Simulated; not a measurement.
AlAs: alloy series

The parent structure is AlAs in the zinc blende structure (space group F-43m, No. 216).

```xyz
2
Lattice="0.0000 2.8641 2.8641 2.8641 0.0000 2.8641 2.8641 2.8641 0.0000" Properties=species:S:1:pos:R:3 pbc="T T T"
As     4.2961     4.2961     4.2961
Al     0.0000     0.0000     0.0000
```

The other end (x = 1) is GaAs in the zinc blende structure (space group F-43m, No. 216): 23.71 Å³/atom, gap 0.16 eV.

Ga replaces a fraction x of Al; each row is one arrangement (x, atoms in the cell, starting space group or random), fully relaxed.

The values are results of PBE/PAW, scalar-relativistic without spin-orbit coupling, earlier PAW set, not measurements.

For the base:

- Band gap: 1.50 eV

Question: The aim is a band gap between 1.30 eV and 1.37 eV. Which of these changes reaches it?
(A) x(Ga) = 0.5, 8 atoms, Pmn2_1
(B) x(Ga) = 0.75, 8 atoms, Cm
(C) x(Ga) = 0.667, 6 atoms, I-4m2
(D) x(Ga) = 0.25, 8 atoms, I-42m

Answer: D, x(Ga) = 0.25, 8 atoms, I-42m. It gives 1.33 eV; x(Ga) = 0.667, 6 atoms, I-4m2 gives 0.64 eV; x(Ga) = 0.5, 8 atoms, Pmn2_1 gives 0.94 eV; x(Ga) = 0.75, 8 atoms, Cm gives 0.49 eV. Changes not listed may reach it too

These are small ordered cells, not random alloys; other orderings at the same x differ. Whether these cells are dynamically stable was not tested. A zero or small gap of GaAs can be the functional's error rather than a property of the material.
